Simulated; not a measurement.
# A computed series for InN: alloy series

Start from InN in the zinc blende structure (space group F-43m, No. 216).

```
CELL_PARAMETERS angstrom
      0.00000     2.52449     2.52449
      2.52449     0.00000     2.52449
      2.52449     2.52449     0.00000
ATOMIC_POSITIONS crystal
  N  0.75000 0.75000 0.75000
  In 0.00000 0.00000 0.00000
```

The other end (x = 1) is GaN in the zinc blende structure (space group F-43m, No. 216): 11.76 Å³/atom, gap 1.54 eV; this end may not be an ambient phase.

Ga replaces a fraction x of In; each row is one arrangement (x, atoms in the cell, starting space group or random), fully relaxed.

Level of theory: PBE (plane waves to 420 eV, PAW, no spin-orbit coupling).

Candidates:
(a) x(Ga) = 0.25, 8 atoms, Amm2
(b) x(Ga) = 0.75, 8 atoms, Pmm2
(c) x(Ga) = 0.75, 8 atoms, I-42m

Before the change:

| Property | Value |
|---|---|
| Shortest interatomic distance | 2.186 Å |

Q: Order them by shortest interatomic distance, highest first.

A: (a) x(Ga) = 0.25, 8 atoms, Amm2 (1.997 Å), (c) x(Ga) = 0.75, 8 atoms, I-42m (1.970 Å), (b) x(Ga) = 0.75, 8 atoms, Pmm2 (1.962 Å)

These are small ordered cells, not random alloys; other orderings at the same x differ. Stability against distortions was not tested. All final runs are without spin polarisation. This is not the structure that InN has at room temperature and ambient pressure. This is not the structure that GaN has at room temperature and ambient pressure.

The program is an electronic-structure code.
